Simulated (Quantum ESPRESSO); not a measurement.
Worked example: self-consistent single point of TiCo (Pm-3m, 2 atoms in the cell) in Quantum ESPRESSO.

Computed with LDA (PZ), GBRV 1.5 ultrasoft (LDA) pseudopotentials (plane waves; Quantum ESPRESSO).

```xyz
2
Lattice="2.9551 0.0000 0.0000 0.0000 2.9551 0.0000 0.0000 0.0000 2.9551" Properties=species:S:1:pos:R:3 pbc="T T T"
Ti     0.0000     0.0000     0.0000
Co     1.4775     1.4775     1.4775
```
Moments meant for the start (each program seeds them in its own way; μB, in the order of the atoms Ti Co): 1.0 3.0.

Reference input (self-consistent single point, DFT, PBE, plane waves, SSSP 1.1.2 efficiency (PBE) pseudopotentials): ecutwfc = 50 Ry; ecutrho = 400 Ry; occupations = smearing; smearing = gaussian; degauss = 0.0073499 Ry; nspin = 2; potentials = {Ti: ti_pbe_v1.4.uspp.F.UPF, Co: Co_pbe_v1.2.uspp.F.UPF}; K_POINTS = automatic 8 8 8 0 0 0; conv_thr = 1e-10 Ry; mixing_beta = 0.2. This run's input differs from it in these lines:

```diff
@@ -27,4 +27,4 @@
 ATOMIC_SPECIES
-Ti    47.8670  ti_pbe_v1.4.uspp.F.UPF
-Co    58.9332  Co_pbe_v1.2.uspp.F.UPF
+Ti    47.8670  ti_lda_v1.4.uspp.F.UPF
+Co    58.9332  co_lda_v1.2.uspp.F.UPF
 CELL_PARAMETERS angstrom
```

Log, with long lists cut:

```
     Self-consistent Calculation

     iteration #  1     ecut=    50.00 Ry     beta= 0.20

---- Real-time Memory Report at c_bands before calling an iterative solver
           121 MiB given to the printing process from OS
            45 MiB allocation reported by mallinfo(arena+hblkhd)
------------------

     negative rho (up, down):  1.921E-04 1.850E-04

     total energy              =    -408.83668147 Ry
     estimated scf accuracy    <      42.01245756 Ry

     total magnetization       =     0.66 Bohr mag/cell
     absolute magnetization    =     0.67 Bohr mag/cell

     iteration #  2     ecut=    50.00 Ry     beta= 0.20

   [... lines left out ...]

     total magnetization       =    -0.00 Bohr mag/cell
     absolute magnetization    =     0.00 Bohr mag/cell

     iteration # 42     ecut=    50.00 Ry     beta= 0.20

---- Real-time Memory Report at c_bands before calling an iterative solver
           154 MiB given to the printing process from OS
            59 MiB allocation reported by mallinfo(arena+hblkhd)
------------------

     negative rho (up, down):  2.646E-04 2.646E-04

     Magnetic moment per site  (integrated on atomic sphere of radius R)
     atom   1 (R=0.357)  charge=  9.9918  magn= -0.0000
     atom   2 (R=0.357)  charge= 15.8674  magn=  0.0000
     End of self-consistent calculation

     the Fermi energy is    16.7865 ev

!    total energy              =    -417.64399501 Ry
     estimated scf accuracy    <          4.3E-11 Ry
     smearing contrib. (-TS)   =      -0.00063828 Ry
     internal energy E=F+TS    =    -417.64335673 Ry

     total magnetization       =    -0.00 Bohr mag/cell
     absolute magnetization    =     0.00 Bohr mag/cell

     convergence has been achieved in  42 iterations

     negative rho (up, down):  2.646E-04 2.646E-04

     Forces acting on atoms (cartesian axes, Ry/au):

     atom    1 type  1   force =     0.00000000    0.00000000    0.00000000
     atom    2 type  2   force =     0.00000000    0.00000000    0.00000000

     Total force =     0.000000     Total SCF correction =     0.000000

     negative rho (up, down):  2.646E-04 2.646E-04
          total   stress  (Ry/bohr**3)                   (kbar)     P=     -107.47
  -0.00073057   0.00000000   0.00000000         -107.47        0.00        0.00
   0.00000000  -0.00073057   0.00000000            0.00     -107.47        0.00
   0.00000000   0.00000000  -0.00073057            0.00        0.00     -107.47

   JOB DONE.
```

The run converged in 42 iterations. Against the reference run the pressure goes from 5.28 to -10.75 GPa and the size of the net moment goes from 0.43 to 0.00 μB/atom.

The starting cell comes from a database of computed structures (which also holds hypothetical and non-ambient phases and stackings), without a prior relaxation at this level. Its lattice was rescaled by a random factor within 2.5 % of one. The starting moments vanished: the run ended non-magnetic, which need not be the lowest state. With a pressure of about -11 GPa the cell is away from its equilibrium volume at this level.

Cost on one core of a shared machine: roughly 50 s.
